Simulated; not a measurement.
One structure in several materials: (100) film, 7 layers, bare

Computed with PBE (plane waves to 420 eV, PAW).

Model cells with vacuum, each cut from its own PBE crystal and relaxed in the symmetry of the start; in-plane lattice held, smallest surface cell. Spin was allowed only where a name says so.

Spin-orbit coupling is left out.

| material | work function (eV) |
|---|---|
| Ca (fcc) | … |
| Al (fcc) | 4.23 |
| Cu (fcc) | 4.52 |
| Pb (fcc) | … |

Problem. What belongs in the gaps?

Solution. 
- Ca (fcc), work function (eV): 2.75
- Pb (fcc), work function (eV): 3.83
